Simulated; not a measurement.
Step by step: formation energy of Sn2SO (Pmn2₁) from the elements

Consider the formation energy of Sn2SO (Pmn2₁) from the elements. Reaction: S (Fddd) + 2 Sn (white tin) + 1/2 O2 (gas) → Sn2SO (Pmn2₁). A negative value means that the right-hand side lies lower. The value is per atom of the solid.

Sn2SO (Pmn2₁), 8 atoms in the cell; this is a cell whose start was taken from, or built on, an entry of a structure database, and that this text hasn't matched to a measured one. Conventional cell: a = 3.6778 Å, b = 10.9556 Å, c = 4.3636 Å, α = β = γ = 90.00°.

The program with PAW potentials; structures come from PBE+D3(BJ) relaxations, nuclei static, no net charge. The program runs with its default PAW set. Other levels take these structures. The lattices are those relaxed with PBE+D3(BJ), so at other levels the solids can be strained, which adds to the spread. Larger cells are relaxed from a start prepared with the learned potential CHGNet, on a coarser mesh till forces fall under 0.03 eV/Å, which some starts already meet. A dispersion term (D3(BJ), or D4 for r2SCAN) was computed beside these levels and is taken off wherever the name lacks it. The runs are scalar-relativistic, without spin-orbit coupling.

Total energies of the cells in eV, at zero smearing width. They compare only within one column; the weights balance every element.

| cell | atoms | weight | r2SCAN | PBEsol |
|---|---|---|---|---|
| Sn2SO (Pmn2₁) | 8 | +16 | -27104.63831 | -26691.93526 |
| S (Fddd) | 32 | −1 | -28985.86311 | -28316.48230 |
| Sn (white tin) | 2 | −32 | -12077.02965 | -11899.56239 |
| O2 (gas) | 2 | −16 | -1131.96020 | -1116.56354 |

r2SCAN: 16 × (-27104.63831) − (-28985.86311) − 32 × (-12077.02965) − 16 × (-1131.96020) = -112.038 eV; dividing by 128 atoms gives -0.88 eV/atom.

PBEsol: 16 × (-26691.93526) − (-28316.48230) − 32 × (-11899.56239) − 16 × (-1116.56354) = -103.469 eV; dividing by 128 atoms gives -0.81 eV/atom.

What follows from the r2SCAN value: A formula unit of Sn2SO has 4 atoms, so it forms with -0.8753 × 4 = -3.501 eV, or -337.8 kJ/mol at 96.485 kJ/mol per eV.
